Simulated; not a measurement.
Consider Bi₂Te₃ in the Bi2Te3 type structure (space group R-3m, No. 166).

```cif
data_Bi2Te3
_chemical_formula_sum 'Bi2 Te3'
_space_group_name_H-M_alt 'P 1'
_space_group_IT_number 1
_cell_length_a 10.18253
_cell_length_b 10.18253
_cell_length_c 10.18253
_cell_angle_alpha 24.466
_cell_angle_beta 24.466
_cell_angle_gamma 24.466
loop_
_space_group_symop_operation_xyz
  'x, y, z'
loop_
_atom_site_label
_atom_site_type_symbol
_atom_site_fract_x
_atom_site_fract_y
_atom_site_fract_z
_atom_site_occupancy
Bi1 Bi 0.40072 0.40072 0.40072 1
Bi2 Bi 0.59928 0.59928 0.59928 1
Te1 Te 0.00000 0.00000 0.00000 1
Te2 Te 0.20740 0.20740 0.20740 1
Te3 Te 0.79260 0.79260 0.79260 1
```

Computed with PBEsol-D3(BJ) (PAW; 420 eV plane waves; no spin-orbit coupling).

Before the change:

| Item | Result |
|---|---|
| Shortest interatomic distance | 3.035 Å |

It is then changed as follows: a hydrostatic pressure of 3 GPa.

### Question
What happens to the mean gap deformation potential ΔEg/Δln V and shortest interatomic distance?

### Answer
The mean gap deformation potential ΔEg/Δln V amounts to -0.1 eV; the shortest interatomic distance shrinks by 0.031 Å, from 3.035 Å to 3.004 Å.

With Bi and Te present, leaving out spin-orbit coupling can change the band edges. Load acts through the strain it causes; cell and atoms are relaxed under it. No phonon test of stability was made.
